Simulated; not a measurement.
Structures of equal composition on the (111)B surface of 3C silicon carbide (C plane on top): 2x2 C adatom at H3; 2x2 C adatom at T1; 2x2 C adatom at T4. The slabs share one bottom face, and each structure is named by its start. These are constructed structures in small cells; real faces may alloy, dewet or reconstruct in larger ones, and not all known structures of the face are among them. Slabs of about 11 Å, Fermi-Dirac smearing of 0.025 eV. Bottom of the slabs: H caps. Relaxed from the named starts with such symmetry as they have, on meshes of like density; energies extrapolated to zero smearing; no spin-orbit coupling, no U. All three runs are without spin polarisation, though dangling bonds can carry moments, which would lower the energy, above all where the slab has no gap.

All values below come from r2SCAN, at the PBE geometry (plane waves to 500 eV, PAW).

### Question
Put the candidates in order of energy per 1x1 cell, lowest first, for r2SCAN, at the PBE geometry.

### Answer
2x2 C adatom at H3 (0.000 eV), 2x2 C adatom at T1 (0.243 eV, no gap on the mesh), 2x2 C adatom at T4 (0.341 eV (3 C–C bonds formed))
